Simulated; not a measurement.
Start from PbSe in the rock salt structure (space group Fm-3m, No. 225).

```
PbSe
1.0
    0.00000     3.02042     3.02042
    3.02042     0.00000     3.02042
    3.02042     3.02042     0.00000
Pb Se
1 1
Direct
  0.00000   0.00000   0.00000
  0.50000   0.50000   0.50000
```

Cartesian axes are those of the cell as printed.

Level of theory: LDA (PAW; 420 eV plane waves; no spin-orbit coupling).

Base values:

```
Item                             Value
-----------------------------  -------
Pressure                       0.0 GPa
Shortest interatomic distance  3.020 Å
Band gap                          zero
```

Modification: tensor shear ε_xy = +0.57 % (engineering shear γ = 0.0114); the atoms relax in the strained cell.

Problem. How does this affect the energy relative to the base, pressure, shortest interatomic distance and band gap?

Solution. The energy hardly moves; the pressure (mean of the normal stresses, compression positive) remains 0.0 GPa; the shortest interatomic distance is still 3.020 Å; the band gap is still zero.

A case with no gap was solved on a k-mesh chosen for an insulator, which is coarse for it. With Pb present, leaving out spin-orbit coupling can change the band edges. Whether these cells are dynamically stable was not tested. All final runs are without spin polarisation. Gaps under 0.05 eV, about the width of the smearing, are given as zero. The zero or small gap of PbSe can change with the level of theory.
